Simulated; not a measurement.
Consider a (11-20) superlattice of 5 layers of ZnS and 5 of CdS (both in the wurtzite type), in-plane lattice that of CdS; the cell holds Zn10S20Cd10 (ZnS held in this type, which need not be the stable form). Offsets are the edge of CdS less that of ZnS.

Methods: PBE (plane waves to 420 eV, PAW); HSE06 (plane waves to 420 eV, PAW). Geometries and values that name no level are of the first. No spin–orbit coupling; PBE gaps are too small against experiment. Its k-point mesh 4×4×2, Fermi–Dirac width 0.01 eV. HSE06 ran on meshes of its own (3×3×6, 3×3×5); its edges and gaps are taken over the mesh and over extra points off it, mostly where PBE has its edges.

**Question.** Predict its period, gap and band alignment.

**Answer.** 
- period = 19.60 Å
- in-plane lattice vector = 7.268 Å
- strain of bulk ZnS held on this lattice, in plane and along the normal = +9.13 and +8.30 %, then -4.53 %
- PBE gap of the superlattice over the mesh and listed points off it = 1.05 eV
- valence offset, CdS less ZnS (PBE) = -0.22 eV
- conduction offset, CdS less ZnS (PBE) = -0.09 eV
- alignment (PBE) = type II (staggered)
- valence offset, CdS less ZnS (HSE06 edges on the PBE line-up) = -0.19 eV
- conduction offset, CdS less ZnS (HSE06 edges on the PBE line-up) = -0.17 eV
- alignment (HSE06 edges on the PBE line-up) = type II (staggered)
